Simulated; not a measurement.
The complex Ru vacancy + Re on the Ru site in hcp Ru (the Ru site; Ru 2.66 Å away) and its isolated parts, neutral cells.

Computed with PBE, PAW (plane waves to 420 eV). Cell and caveats: 48-site cell; 4×4×4 shifted k-points; no spin–orbit coupling; not converged in cell size; the relaxation kept the symmetry of the starting site; flagged in the runs: for some of the defects a host that isn't quite at rest in this cell.

| defect | charge | E_f, elements as references (eV) |
|---|---|---|
| Ru vacancy | 0 | 2.78 |
| Re on the Ru site | 0 | -0.27 |
| Ru vacancy + Re on the Ru site [started at the Ru site; Ru 2.66 Å away] | 0 | 2.51 |

Binding energy, the parts less the complex: 2.78 + -0.27 − (2.51) = 0.00 eV, within the error of this cell, so no clear binding.
